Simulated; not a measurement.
**Worked sum: energy of the reaction between neutral defects in InAs (zinc blende, F-43m)**

Consider the energy of the reaction between neutral defects in InAs (zinc blende, F-43m). Reaction: cell B + 2 As (R-3m) → cell A + InAs (zinc blende). Negative: the products are lower in energy.

A: a supercell of 64 sites of InAs (zinc blende, F-43m) with C on an In site (4 As at 2.13 Å); an odd number of electrons; spin state with PBE: no moments.

B: a supercell of 64 sites of InAs (zinc blende, F-43m) with C on an As site (4 In at 2.24 Å); an odd number of electrons; spin state with PBE: no moments.

Method: PAW, neutral cells at 0 K with nuclei at rest, on structures from PBE+D3(BJ). The program runs with its default PAW set. Other levels take these structures. The lattices are those relaxed with PBE+D3(BJ), so at other levels the solids can be strained. Larger cells are relaxed from a start prepared with the learned potential CHGNet till forces fall under 0.03 eV/Å, which some starts already meet. A dispersion term (D3(BJ), or D4 for r2SCAN) was computed beside these levels and is taken off wherever the name lacks it. Space groups of crystals are read within 0.01 Å. Spin-orbit coupling is left out. Both defect cells started from zero moments, so a spin-polarised state wasn't tried. C on In is a donor and C on As an acceptor: the odd electron or hole sits largely in the host's bands, and PBE closes the gap of InAs. With one such carrier per 64 sites and a 2×2×2 k-mesh, band filling can shift the reaction energy by an amount comparable to the energy itself, so it holds for these cells and not for isolated defects. Cell A has symmetry P-43m within 0.02 Å and got no random move, so less symmetric positions, which may lie lower, weren't tried. Cell B has symmetry P-43m within 0.02 Å and got no random move, so less symmetric positions, which may lie lower, weren't tried.

Total energies of the cells in eV, at zero smearing width. They compare only within one column; the weights balance every element.

```tsv
cell	atoms	weight	PBE
A: InAs:C_In	64	+1	-329191.23558
B: InAs:C_As	64	−1	-329934.22759
InAs (zinc blende)	64	+1/32	-334542.48662
As (R-3m)	2	−1	-9712.24168
```

PBE: (-329191.23558) − (-329934.22759) + 1/32 × (-334542.48662) − (-9712.24168) = 0.781 eV.

What follows from the PBE value: Per mole of the reaction as written, 0.781 eV × 96.485 = 75.4 kJ.
